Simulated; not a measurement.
Take NaI in the rock salt structure (space group Fm-3m, No. 225; a = 6.528 Å) as the base. Axes: x, y, z lie along the cube axes.

Perturbation: uniaxial strain ε_zz = +2.00 %, all other strain components held at zero, atoms relaxed at fixed cell.

The values are results of Kohn–Sham DFT with the PBE functional, run with PAW and 420 eV plane waves, spin-orbit coupling left out, not measurements.

Task: Give the band edges at the high-symmetry points of the new zone, measured from its valence-band maximum.

Result: 
| point | valence edge (eV) | conduction edge (eV) |
|---|---|---|
| Γ | 0.00 | 3.51 |
| X | -0.68 | 4.44 |
| P | -0.83 | 5.64 |
| N | -0.25 | 5.07 |
| M | -0.67 | 4.46 |
| S | -0.53 | 5.24 |
| S₀ | -0.53 | 5.24 |
| R | -0.89 | 5.73 |
| G | -0.89 | 5.73 |

The gap is 3.51 eV, direct at Γ.

Spin-orbit coupling, missing from the scalar runs, can matter with I. Stability against distortions was not tested. k-point labels follow each cell's own Brillouin zone.
